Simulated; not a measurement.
Base system: InAs in the zinc blende structure (space group F-43m, No. 216; a = 6.026 Å). Axes: x, y, z lie along the cube axes.

Method: LDA, without spin-orbit coupling. At this level unstrained InAs has no gap, though the real material is a semiconductor: the s-like level at Γ falls below the p-like valence top. The Γ energies below are therefore not those of the usual s-like conduction minimum, and are no guide to the real gap.

Strains are applied to the cell and any free atomic positions relax; under biaxial strain the out-of-plane vector relaxes too.

One change was made to it. Results:

```json
[
 {"quantity": "volume per atom", "base": "27.35 Å³", "after": "28.30 Å³"},
 {"quantity": "valley order (the lowest conduction-band minima on the path, energy above the VBM, named in the base's zone)", "base": "–", "after": "Γ 0.05 eV; L along [111] 0.31 eV; L along [1-1-1] 0.72 eV; X along [001] 1.28 eV"},
 {"quantity": "pressure (mean of the normal stresses, compression positive)", "base": "0.0 GPa", "after": "-1.9 GPa"},
 {"quantity": "energy relative to the base (free energy F)", "base": "0 meV/atom", "after": "+13 meV/atom"}
]
```

Problem. Name the change that was made.
A) biaxial strain +0.42 %, plane normal [111], relaxed out of plane
B) biaxial strain +1.25 %, plane normal [111], relaxed out of plane
C) biaxial strain +2.50 %, plane normal [111], relaxed out of plane

Solution. C, biaxial strain +2.50 %, plane normal [111], relaxed out of plane. For comparison, the valley order in the other runs: biaxial strain +0.42 %, plane normal [111], relaxed out of plane gives Γ 0.02 eV; L along [111] 0.73 eV; L along [1-1-1] 0.80 eV; X along [001] 1.41 eV; biaxial strain +1.25 %, plane normal [111], relaxed out of plane gives Γ 0.03 eV; L along [111] 0.55 eV; L along [1-1-1] 0.77 eV; X along [001] 1.36 eV.

Whether these cells are dynamically stable was not tested. The final runs are not spin-polarised.
